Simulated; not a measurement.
S on the 1x1 (100) surface of rock-salt TiN (cut with top plane N + Ti), one in a 2x2 cell, started at the site 'bridge N-Ti (span 2.1 Å)'

Host crystal: rock-salt TiN, a metal or without a clear band gap (PBE).

All values below come from PBE (plane waves to 420 eV, PAW).

Slab: 33 atoms, 6.5 Å thick at the start under the adsorbate (thin: gaps and levels are the slab's own); k 5x5x1, smearing 0.1 eV, dipole-corrected; 16 atoms held, the rest relaxed; start symmetry kept, larger cells not searched; no spin, no spin-orbit, no U, no dispersion correction. At the end it is bonded to Ti. In PBE it is, or lies within 0.03 eV of, the lowest of the starts that converged.

```json
{
 "adsorption energy against ⅛ S8(g)": "-0.70 eV",
 "work_function_of_the_top_face": "5.72 eV",
 "change_of_the_work_function": "2.90 eV",
 "change_of_the_step_from_the_bottom_to_the_top_vacuum_level_against_the_clean_slab": "2.84 eV",
 "energy_released_by_relaxation": "1.70 eV",
 "height of the binding atom over the mean of the host atoms within 0.3 Å of the top one": "2.123 Å",
 "nearest_host_atoms_of_the_binding_atom": "Ti at 2.12 Å, N at 3.34 Å, N at 3.34 Å",
 "largest_move_of_a_host_atom": "0.55 Å",
 "note": "in the relaxation the adsorbate left its starting site by 1.1 Å",
 "cost": "very roughly 14 core-minutes"
}
```

A negative adsorption energy means that the adsorbate is more stable on the surface than in its reference.
